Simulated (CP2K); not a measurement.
## Worked example: self-consistent single point of HfH2 (I4/mmm, 3 atoms in the cell) in CP2K

Computed with CP2K with PBEsol, GPW, DZVP-MOLOPT-SR-GTH basis, GTH-PBE potentials (GTH_POTENTIALS).

Input:

```
&GLOBAL
  PROJECT hfh2
  RUN_TYPE ENERGY_FORCE
  PRINT_LEVEL LOW
&END GLOBAL
&FORCE_EVAL
  METHOD Quickstep
  STRESS_TENSOR ANALYTICAL
  &DFT
    BASIS_SET_FILE_NAME BASIS_MOLOPT
    POTENTIAL_FILE_NAME GTH_POTENTIALS
    &QS
      METHOD GPW
      EPS_DEFAULT 1E-10
    &END QS
    &MGRID
      CUTOFF 500
      REL_CUTOFF 50
      NGRIDS 5
    &END MGRID
    &SCF
      SCF_GUESS ATOMIC
      EPS_SCF 1E-6
      MAX_SCF 100
      ADDED_MOS 4
      &DIAGONALIZATION
        ALGORITHM STANDARD
      &END DIAGONALIZATION
      &MIXING
        METHOD BROYDEN_MIXING
        ALPHA 0.3
        NBUFFER 10
        BETA 1
      &END MIXING
      &SMEAR ON
        METHOD GAUSSIAN
        SIGMA [eV] 0.136
      &END SMEAR
    &END SCF
    &KPOINTS
      SCHEME MONKHORST-PACK 9 9 9
    &END KPOINTS
    &XC
      &XC_FUNCTIONAL
        &PBE
          PARAMETRIZATION PBESOL
        &END PBE
      &END XC_FUNCTIONAL
    &END XC
    &PRINT
      &MO
        EIGENVALUES T
        OCCUPATION_NUMBERS T
        NDIGITS 8
        FILENAME mo
        &EACH
          QS_SCF 0
        &END EACH
        ADD_LAST NUMERIC
      &END MO
      &MULLIKEN OFF
      &END MULLIKEN
    &END PRINT
  &END DFT
  &SUBSYS
    &CELL
      ABC 3.25435800 3.25435834 3.25435776
      ALPHA_BETA_GAMMA 115.74413288 115.74414988 97.54436117
      PERIODIC XYZ
    &END CELL
    &COORD
      SCALED
      Hf       0.00000000     0.00000000     0.00000000
      H        0.25000000     0.75000000     0.50000000
      H        0.75000000     0.25000000     0.50000000
    &END COORD
    &KIND Hf
      BASIS_SET DZVP-MOLOPT-SR-GTH
      POTENTIAL GTH-PBE-q12
    &END KIND
    &KIND H
      BASIS_SET DZVP-MOLOPT-SR-GTH
      POTENTIAL GTH-PBE-q1
    &END KIND
  &END SUBSYS
  &PRINT
    &FORCES ON
    &END FORCES
    &STRESS_TENSOR ON
    &END STRESS_TENSOR
  &END PRINT
&END FORCE_EVAL
```

The program printed (abridged):

```
 GLOBAL| Method name                                                        CP2K
 GLOBAL| Project name                                                       hfh2
 GLOBAL| Run type                                                   ENERGY_FORCE

 TOTAL NUMBERS AND MAXIMUM NUMBERS

  Total number of            - Atomic kinds:                                   2
                             - Atoms:                                          3
                             - Shell sets:                                     3
                             - Shells:                                        14
                             - Primitive Cartesian functions:                 16
                             - Cartesian basis functions:                     41
                             - Spherical basis functions:                     36

  Maximum angular momentum of- Orbital basis functions:                        3
                             - Local part of the GTH pseudopotential:          2
                             - Non-local part of the GTH pseudopotential:      4

 SCF PARAMETERS         Density guess:                                    ATOMIC
                        max_scf:                                             100
                        max_diis:                                              4
                        eps_scf:                                        1.00E-06
                        eps_diis:                                       1.00E-01
                        eps_eigval:                                     1.00E-05
                        level_shift [a.u.]:                             0.000000
                        added MOs                                         4    0
                        Mixing method:                            BROYDEN_MIXING
                                                charge density mixing in g-space
                        Smear method:                                   GAUSSIAN
                        Smearing width (sigma) [a.u.]:                  5.00E-03
                        Accuracy threshold:                             1.00E-10
                        No outer SCF

 Extrapolation method: initial_guess

 Number of electrons:                                                         14
 Number of occupied orbitals:                                                  7
 Number of molecular orbitals:                                                11

 Number of orbital functions:                                                 36
 Number of independent orbital functions:                                     36

 SCF WAVEFUNCTION OPTIMIZATION

  Step     Update method      Time    Convergence         Total energy    Change
     1 NoMix/Diag. 0.30E+00      -     1.70808627       -50.4035610861 -5.04E+01
     2 Broy./Diag. 0.30E+00      -     0.01296411       -50.7350123774 -3.31E-01
     3 Broy./Diag. 0.30E+00      -     0.03909825       -50.4407232697  2.94E-01
     4 Broy./Diag. 0.30E+00      -     0.00229413       -50.3642126118  7.65E-02
     5 Broy./Diag. 0.30E+00      -     0.00124038       -50.3702127688 -6.00E-03
     6 Broy./Diag. 0.30E+00      -     0.00021768       -50.3718009658 -1.59E-03
     7 Broy./Diag. 0.30E+00      -     0.00001888       -50.3712452403  5.56E-04
     8 Broy./Diag. 0.30E+00      -     0.00002543       -50.3710173873  2.28E-04
     9 Broy./Diag. 0.30E+00      -     0.00000037       -50.3710215172 -4.13E-06

  *** SCF run converged in     9 steps ***

  Electronic density on regular grids:        -13.9999999994        0.0000000006
  Core density on regular grids:               13.9999999983       -0.0000000017
  Total charge density on r-space grids:       -0.0000000011
  Total charge density g-space grids:          -0.0000000011

  Overlap energy of the core charge distribution:               0.00000000244107
  Self energy of the core charge distribution:                -75.35960865959316
  Core Hamiltonian energy:                                     16.67539966175325
  Hartree energy:                                              15.11834192953522
  Exchange-correlation energy:                                 -6.80494247467707
  Smearing free energy correction:                             -0.00021197664751
  Fermi energy:                                                 0.39057814425343

  Total energy:                                               -50.37102151719127
  Total energy (extrapolated to sigma->0):                    -50.37091552886752

 ENERGY| Total FORCE_EVAL ( QS ) energy [hartree]            -50.371031000021432

 FORCES| Atomic forces [hartree/bohr]
 FORCES|   Atom     x               y               z               |f|
 FORCES|      1 -8.31670178E-14 -2.36948961E-13 -1.51259610E-10   1.51259819E-10
 FORCES|      2 -1.16108863E-08 -1.61642665E-08 -7.16540594E-09   2.11527595E-08
 FORCES|      3  1.16108863E-08  1.61642662E-08  7.31666402E-09   2.12044749E-08
 FORCES| Sum    -8.31003041E-14 -2.37297498E-13 -1.53535767E-15
 FORCES| Total atomic force                                       2.51432139E-13

 STRESS| Analytical stress tensor [bar]
 STRESS|                        x                   y                   z
 STRESS|      x       -5.14318705897E+04  -5.36968941379E+03   1.35526277075E-01
 STRESS|      y       -5.36968941379E+03  -5.28543865333E+04  -2.70420297030E-01
 STRESS|      z        1.35526277075E-01  -2.70420297030E-01  -4.67262840298E+04
 STRESS| 1/3 Trace                                            -5.03375137176E+04
```

The run converged in 9 iterations.

The starting cell comes from a database of computed structures (which also holds hypothetical and non-ambient phases and stackings), without a prior relaxation at this level. Values carry the incompleteness of an atom-centred basis. The potentials were made for another functional than the one used. With a pressure of about -5 GPa the cell is away from its equilibrium volume at this level.

Cost on one core of a shared machine: roughly 60 s.
